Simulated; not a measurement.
## MoS₂ (P6₃/mmc, No. 194, 6 atoms in the cell; start mp-1018809)

Calculation: r²SCAN-D4 (plane waves, PAW).

Settings: plane-wave cutoff 500 eV, 18×18×4 k mesh (along the axes of the cell as run), gaussian smearing 0.02 eV, no spin polarisation, scalar-relativistic PAW data made under PBE.

Cell (relaxed at this level):

```xyz
6
Lattice="3.1770 0.0000 0.0000 -1.5885 2.7513 0.0000 0.0000 0.0000 12.5818" Properties=species:S:1:pos:R:3 pbc="T T T"
Mo     0.0000     0.0000     3.1454
Mo     0.0000     0.0000     9.4363
S      0.0000     1.8342     4.6973
S      1.5885     0.9171     7.8844
S      1.5885     0.9171    10.9882
S      0.0000     1.8342     1.5935
```

For MoS₂ (P6₃/mmc, No. 194, 6 atoms in the cell; start mp-1018809), the band gap comes out as 1.05 eV (on the SCF k mesh).

Note: the relaxation could not lower the start's symmetry, so the cell can be a saddle point above a distorted one.

Spin–orbit coupling is not included.

It cost very roughly 4 core-minutes of CPU time.

This is not the stacking of natural molybdenite (2H-MoS₂), which has the same space group: here the Mo atoms of neighbouring layers sit directly above one another, as in 2H-NbS₂, while in molybdenite Mo sits above S. A start named mp-… is a Materials Project structure, which need not be a measured phase.

The program is a code for electronic structure.
